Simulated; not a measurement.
C interstitial started as a split pair with C in diamond

These are HSE06 on PBE geometries, PAW (plane waves to 420 eV) values and carry that method's errors. A supercell of 216 sites (3×3×3 repeats of a cell of 8 atoms) was used; the energies come from a Γ-point sampling of its zone. Site at the start: split with C along <100>. A cell of this size leaves errors of a few tenths of an eV. Spin–orbit coupling is left out. Each charge was run from one starting moment only: 2 μB for the neutral defect, 1 μB for the charged ones. The neutral row is thus the triplet; the singlet wasn't run, so the table doesn't tell which of the two is the ground state.

The name describes the start; the neighbours show where the atoms ended.

| charge | moment (μB) | point group | largest move off a lattice site (Å) | neighbours of the last C atom of the defect at the end (Å) |
|---|---|---|---|---|
| +1 | 1.0 | D2 | 0.22 | C 1.29, C 1.42, C 1.42 |
| 0 | 2.0 | D2d | 0.23 | C 1.30, C 1.41, C 1.41 |
| −1 | 1.0 | near D2d | 0.24 | C 1.30, C 1.41, C 1.41 |

Point groups are those of the whole cell at tolerances of 0.03 and 0.1 Å ("near" where only the looser one holds); none is given for unsettled states.

No other site or start that was run ended lower by more than 0.1 eV.
